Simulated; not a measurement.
## HfS2: pressure series

Base system: HfS$_{2}$ in the CdI2 type structure (space group P-3m1, No. 164; layered, stacked along the Cartesian z axis).

```yaml
crystal:
  lattice:
    - [3.54747, 0.00000, 0.00000]
    - [-1.77373, 3.07220, 0.00000]
    - [0.00000, 0.00000, 5.57685]
  atoms:
    - { symbol: Hf, position: [0.00000, 0.00000, 0.00000] }
    - { symbol: S, position: [0.66667, 0.33333, 0.26190] }
    - { symbol: S, position: [0.33333, 0.66667, 0.73810] }
```

Cell and atoms are relaxed at each pressure.

Level of theory: PBEsol-D3(BJ), PAW, cutoff 420 eV, spin-orbit coupling left out.

| variant | band gap | lattice parameter a | c/a ratio |
|---|---|---|---|
| base | 0.45 eV | 3.547 Å | 1.572 |
| pressure −2 GPa | 0.80 eV | 3.585 Å | … |
| pressure −1 GPa | 0.60 eV | 3.565 Å | 1.589 |
| pressure 0.3 GPa | … | 3.543 Å | 1.568 |
| pressure 0.7 GPa | 0.36 eV | … | 1.564 |
| pressure 1.5 GPa | 0.27 eV | 3.524 Å | 1.556 |
| pressure 3 GPa | … | 3.502 Å | 1.546 |
| pressure 5 GPa | zero | 3.474 Å | 1.539 |
| pressure 7.5 GPa | zero | 3.442 Å | 1.535 |
| pressure 10 GPa | zero | 3.412 Å | 1.534 |

### Question
Some entries are withheld; estimate them.

### Answer

- pressure −2 GPa, c/a ratio: 1.622
- pressure 0.3 GPa, band gap: 0.41 eV
- pressure 0.7 GPa, lattice parameter a: 3.536 Å
- pressure 3 GPa, band gap: 0.12 eV

The mesh was chosen for an insulator and is coarse for the gapless case. Spin-orbit coupling, missing from the scalar runs, can matter with Hf. Load acts through the strain it causes; cell and atoms are relaxed under it. No phonon test of stability was made. Competing high-pressure phases were not computed. The final runs are not spin-polarised. A zero or small gap of HfS2 under pressure 1.5 GPa, HfS2 under pressure 3 GPa, HfS2 under pressure 5 GPa and HfS2 under pressure 7.5 GPa can be the functional's error rather than a property of the material.
